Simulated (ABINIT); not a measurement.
Worked example: self-consistent single point of Hf₃Co (Pm-3m, 4 atoms in the cell) in ABINIT.

Level of theory: LDA (PW92), PAW (JTH v2.0 LDA PAW) (plane waves; ABINIT 10.0.3).

```xyz
4
Lattice="4.2423 0.0000 0.0000 0.0000 4.2423 0.0000 0.0000 0.0000 4.2423" Properties=species:S:1:pos:R:3 pbc="T T T"
Hf     0.0000     2.1211     2.1211
Hf     2.1211     0.0000     2.1211
Hf     2.1211     2.1211     0.0000
Co     0.0000     0.0000     0.0000
```
Moments meant for the start (each program seeds them in its own way; μB, in the order of the atoms Hf Hf Hf Co): 0.0 0.0 0.0 3.0.

Reference input (self-consistent single point, DFT, LDA (PW92), plane waves, PAW (JTH v2.0 LDA PAW)): pseudos = [Hf.LDA_PW-JTH.xml, Co.LDA_PW-JTH.xml]; ecut = 30 Ha; pawecutdg = 60 Ha; ixc = 7; nsppol = 2; occopt = 7; tsmear = 0.00367493 Ha; ngkpt = 6 6 6; nshiftk = 1; shiftk = 0 0 0; potentials = JTH v2.0 LDA PAW; nband = 36. This run's input differs from it in these lines:

```diff
@@ -31,3 +31,3 @@
 kptopt 1
-ngkpt 6 6 6
+ngkpt 5 5 5
 nshiftk 1
```

Output, abridged:

```
--- !BeginCycle
solver: {iscf: 17, nstep: 50, nline: 4, wfoptalg: 10, }
tolerances: {tolvrs: 1.00E-11, }
...

     iter   Etot(hartree)     deltaE(h) residm    nres2    magn
 ETOT  1  -284.46781510470    -2.84E+02 2.48E+01 2.33E+02 0.652
 ETOT  2  -298.10350651314    -1.36E+01 2.17E-01 5.01E+02 0.250
 ETOT  3  -297.48144456127     6.22E-01 1.84E-01 7.27E+01 0.412
 ETOT  4  -297.35401559565     1.27E-01 1.15E-01 1.49E+01 0.244
 ETOT  5  -297.35798919166    -3.97E-03 1.47E-02 4.61E+00 0.612
   [... 20 lines left out ...]
 ETOT 26  -297.35989277349     6.31E-12 3.05E-04 8.82E-10 0.562
 ETOT 27  -297.35989277350    -5.12E-12 2.23E-04 3.74E-11 0.562
 ETOT 28  -297.35989277350     3.41E-12 2.60E-04 1.03E-11 0.562
 ETOT 29  -297.35989277349     3.87E-12 1.83E-04 9.99E-12 0.562
 At SCF step   29       nres2   =  9.99E-12 < tolvrs=  1.00E-11 =>converged.

 Cartesian components of stress tensor (hartree/bohr^3)
  sigma(1 1)=  3.37134722E-04  sigma(3 2)=  0.00000000E+00
  sigma(2 2)=  3.37134722E-04  sigma(3 1)=  0.00000000E+00
  sigma(3 3)=  3.37134722E-04  sigma(2 1)=  0.00000000E+00

 Integrated electronic and magnetization densities in atomic spheres:
 Radius=ratsph(iatom), smearing ratsm=  0.0000. Diff(up-dn)=approximate z local magnetic moment.
 Atom    Radius    up_density   dn_density  Total(up+dn)  Diff(up-dn)
    1   2.41119     4.791565     4.779839      9.571404     0.011726
    2   2.41119     4.791565     4.779839      9.571404     0.011726
    3   2.41119     4.791565     4.779839      9.571404     0.011726
    4   2.10903     7.961877     7.470409     15.432286     0.491468
   [... lines left out ...]
 Total magnetization (from the atomic spheres):             0.526647
 Total magnetization (exact up - dn):                       0.562173
 Fermi (or HOMO) energy (hartree) =   0.00621   Average Vxc (hartree)=  -0.43786
   [... lines left out ...]
'-kT*entropy'       : -1.09101620998899E-03
total_energy        : -2.97359892977254E+02
total_energy_eV     : -8.09157419237257E+03
...

-Cartesian components of stress tensor (GPa)         [Pressure= -9.9188E+00 GPa]
- sigma(1 1)=  9.91884431E+00  sigma(3 2)=  0.00000000E+00
- sigma(2 2)=  9.91884431E+00  sigma(3 1)=  0.00000000E+00
- sigma(3 3)=  9.91884431E+00  sigma(2 1)=  0.00000000E+00

 Calculation completed.
```

The run converged in 29 iterations. 

The starting cell comes from a database of computed structures (which also holds hypothetical and non-ambient phases and stackings), without a prior relaxation at this level. The moment shrank to 0.56 μB per cell, and even this hangs on the k-mesh: the reference input, with 6 6 6, converges to no moment at all. Neither mesh is shown to be dense enough, so this run doesn't settle whether the crystal is magnetic at this level. With a pressure of about -10 GPa the cell is away from its equilibrium volume at this level.

These are the values that this program gave, and no reference: the one-centre exchange-correlation terms come from a truncated expansion.

Cost on one core of a shared machine: roughly 4 min.
